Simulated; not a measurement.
This concerns the energy of configuration A over configuration B. The value is E(A) − E(B).

Cell A: a supercell of 64 sites of KCl (rock salt, Fm-3m) with Li on a K site (2 Cl at 2.40 Å); spin state with PBE: run without spin, k-point mesh 2×2×2.
```
CELL_PARAMETERS angstrom
     12.76293     0.00000     0.00000
      0.00000    12.76293     0.00000
      0.00000     0.00000    12.76293
ATOMIC_POSITIONS crystal
  Li 0.04059 0.04059 0.00000
  Cl 0.22527 0.00492 0.00000
  K  0.00110 0.24840 0.25058
  Cl 0.25138 0.25138 0.24959
  K  0.24840 0.00110 0.25058
  Cl 0.00300 0.00300 0.23028
  K  0.25369 0.25369 0.00000
  Cl 0.00492 0.22527 0.00000
  K  0.00025 0.00025 0.50000
  Cl 0.24856 0.00139 0.50000
  K  0.00110 0.24840 0.74942
  Cl 0.25138 0.25138 0.75041
  K  0.24840 0.00110 0.74942
  Cl 0.00300 0.00300 0.76972
  K  0.25157 0.25157 0.50000
  Cl 0.00139 0.24856 0.50000
  K  0.00003 0.49715 0.00000
  Cl 0.24966 0.49970 0.00000
  K  0.00024 0.75308 0.24475
  Cl 0.25082 0.75158 0.25011
  K  0.25076 0.50177 0.25018
  Cl 0.00107 0.49824 0.24920
  K  0.24427 0.75075 0.00000
  Cl 0.99996 0.74118 0.00000
  K  0.00052 0.50125 0.50000
  Cl 0.25050 0.50103 0.50000
  K  0.00024 0.75308 0.75525
  Cl 0.25082 0.75158 0.74989
  K  0.25076 0.50177 0.74982
  Cl 0.00107 0.49824 0.75080
  K  0.25042 0.75086 0.50000
  Cl 0.00079 0.75267 0.50000
  K  0.49715 0.00003 0.00000
  Cl 0.74118 0.99996 0.00000
  K  0.50177 0.25076 0.25018
  Cl 0.75158 0.25082 0.25011
  K  0.75308 0.00024 0.24475
  Cl 0.49824 0.00107 0.24920
  K  0.75075 0.24427 0.00000
  Cl 0.49970 0.24966 0.00000
  K  0.50125 0.00052 0.50000
  Cl 0.75267 0.00079 0.50000
  K  0.50177 0.25076 0.74982
  Cl 0.75158 0.25082 0.74989
  K  0.75308 0.00024 0.75525
  Cl 0.49824 0.00107 0.75080
  K  0.75086 0.25042 0.50000
  Cl 0.50103 0.25050 0.50000
  K  0.50124 0.50124 0.00000
  Cl 0.75142 0.49689 0.00000
  K  0.50077 0.75102 0.24961
  Cl 0.75026 0.75026 0.25071
  K  0.75102 0.50077 0.24961
  Cl 0.50071 0.50071 0.24989
  K  0.75355 0.75355 0.00000
  Cl 0.49689 0.75142 0.00000
  K  0.50101 0.50101 0.50000
  Cl 0.75102 0.50038 0.50000
  K  0.50077 0.75102 0.75039
  Cl 0.75026 0.75026 0.74929
  K  0.75102 0.50077 0.75039
  Cl 0.50071 0.50071 0.75011
  K  0.75077 0.75077 0.50000
  Cl 0.50038 0.75102 0.50000
```

Cell B: a supercell of 64 sites of KCl (rock salt, Fm-3m) with Li on a K site (3 Cl at 2.39 Å); spin state with PBE: run without spin, k-point mesh 2×2×2.
```
CELL_PARAMETERS angstrom
     12.76293     0.00000     0.00000
      0.00000    12.76293     0.00000
      0.00000     0.00000    12.76293
ATOMIC_POSITIONS crystal
  Li 0.04656 0.04656 0.04656
  Cl 0.22454 0.00571 0.00571
  K  0.00101 0.25419 0.25419
  Cl 0.25123 0.25123 0.25123
  K  0.25419 0.00101 0.25419
  Cl 0.00571 0.00571 0.22454
  K  0.25419 0.25419 0.00101
  Cl 0.00571 0.22454 0.00571
  K  0.99986 0.99986 0.49675
  Cl 0.24957 0.00131 0.49977
  K  0.00060 0.24369 0.75094
  Cl 0.25087 0.25087 0.75220
  K  0.24369 0.00060 0.75094
  Cl 0.99942 0.99942 0.73937
  K  0.25133 0.25133 0.50211
  Cl 0.00131 0.24957 0.49977
  K  0.99986 0.49675 0.99986
  Cl 0.24957 0.49977 0.00131
  K  0.00060 0.75094 0.24369
  Cl 0.25087 0.75220 0.25087
  K  0.25133 0.50211 0.25133
  Cl 0.00131 0.49977 0.24957
  K  0.24369 0.75094 0.00060
  Cl 0.99942 0.73937 0.99942
  K  0.00052 0.50116 0.50116
  Cl 0.25065 0.50091 0.50091
  K  0.99922 0.75320 0.75320
  Cl 0.25007 0.75097 0.75097
  K  0.24999 0.50117 0.75088
  Cl 0.00061 0.49613 0.75123
  K  0.24999 0.75088 0.50117
  Cl 0.00061 0.75123 0.49613
  K  0.49675 0.99986 0.99986
  Cl 0.73937 0.99942 0.99942
  K  0.50211 0.25133 0.25133
  Cl 0.75220 0.25087 0.25087
  K  0.75094 0.00060 0.24369
  Cl 0.49977 0.00131 0.24957
  K  0.75094 0.24369 0.00060
  Cl 0.49977 0.24957 0.00131
  K  0.50116 0.00052 0.50116
  Cl 0.75123 0.00061 0.49613
  K  0.50117 0.24999 0.75088
  Cl 0.75097 0.25007 0.75097
  K  0.75320 0.99922 0.75320
  Cl 0.49613 0.00061 0.75123
  K  0.75088 0.24999 0.50117
  Cl 0.50091 0.25065 0.50091
  K  0.50116 0.50116 0.00052
  Cl 0.75123 0.49613 0.00061
  K  0.50117 0.75088 0.24999
  Cl 0.75097 0.75097 0.25007
  K  0.75088 0.50117 0.24999
  Cl 0.50091 0.50091 0.25065
  K  0.75320 0.75320 0.99922
  Cl 0.49613 0.75123 0.00061
  K  0.50106 0.50106 0.50106
  Cl 0.75093 0.50011 0.50011
  K  0.49979 0.75074 0.75074
  Cl 0.74899 0.74899 0.74899
  K  0.75074 0.49979 0.75074
  Cl 0.50011 0.50011 0.75093
  K  0.75074 0.75074 0.49979
  Cl 0.50011 0.75093 0.50011
```

Computed with an electronic-structure code (plane waves, PAW), the program's default PAW set, cutoff 420 eV, 500 eV for r2SCAN. The structures are at rest with PBE, within the held lattices; other levels are single points on them. Neutral cells; Fermi-Dirac smearing of at most 0.05 eV in the solids, energies taken to zero width. The lattices are those relaxed with PBE, so at other levels the solids can be strained, which adds to the spread. Larger cells are relaxed from a start prepared with the learned potential CHGNet, on a coarser mesh till forces fall under 0.03 eV/Å, which some starts already meet. A dispersion term (D3(BJ), or D4 for r2SCAN) was computed beside these levels and is taken off wherever the name lacks it. The PAW files were made for PBE and serve at the other functionals too. Space groups of crystals are read within 0.01 Å. No zero-point or thermal terms. The structures are the rest points that the relaxations reached, not proven lowest. Values are for these cell sizes. Cell A has symmetry Amm2 within 0.02 Å and got no random move, so less symmetric positions, which may lie lower, weren't tried. Cell B has symmetry R3m within 0.02 Å and got no random move, so less symmetric positions, which may lie lower, weren't tried.

**Question.** Give the value at the level r2SCAN.

**Answer.** 0.08 eV for A less B, so B lies lower.

**Question.** What do the other levels give, and how wide is the spread?

**Answer.** 
| Level | value (eV) | less r2SCAN |
|---|---|---|
| PBE | 0.09 | 0.01 |

The levels shown span only 0.01 eV, too little to tell them apart.

The program is a quantum-chemistry and plane-wave code.
